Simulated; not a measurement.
## ZnSiP2: band gap against strain

ZnSiP2 (chalcopyrite, I-42d, 18.267 Å³/atom at rest, c along z) under an equal strain ε along all three axes. LDA in a plane-wave DFT program (PAW, default set), 420 eV, 9×9×9 Γ-centred mesh, Fermi-Dirac smearing 0.05 eV; ions are relaxed within the symmetry of each cell. Gaps are the smallest over the k-mesh and a band path, without spin-orbit coupling; in all rows the valence edge lies at Γ and the conduction edge at Γ.

Here s stands for strain and Eg for gap.

| strain (%) | gap (eV) |
|---|---|
| 0.00 | 1.114 |
| 0.75 | 1.165 |
| 1.50 | 1.215 |
| 2.25 | 1.263 |
| 3.00 | ? |

The 4 complete rows are fitted with a straight line, Eg against s. Means: s 1.1250, Eg 1.1892. About the means, the sum of products is 0.18637 and the sum of squares of s is 2.8125; the slope is their ratio. Least squares gives Eg = 1.1147 + 0.06627·s. Residuals (row less fit): -0.0007, 0.0006, 0.0009, -0.0008; standard error 0.0011 (degrees of freedom: 2). Over these rows the gap moves by 6.6 ± 0.06 eV per unit strain, or 2.2 eV per unit of ln V.

Estimate the missing Eg (s = 3.00); what did the run itself give?

Eg = 1.1147 + 0.06627 × 3.00 = 1.3135 eV. The calculation gives 1.309 eV, 0.0045 eV below the prediction (2.3 % of the range of Eg in the table). The row lies outside the fitted rows, so this is an extrapolation. From the scatter of the fitted rows alone, a prediction at this place has a standard error of 0.0017 eV, so the miss is 2.6 times that.

One order more, fitted to all 5 runs of the series, follows each within 0.001, so the miss is the next term of a smooth law. Rows are the converged runs of the series near zero and its far end; series whose fitted rows scatter by over a few per cent of the range, as at a crossing or softening among them, aren't shown in this form. Most that stay on the fit to the last digits aren't either.
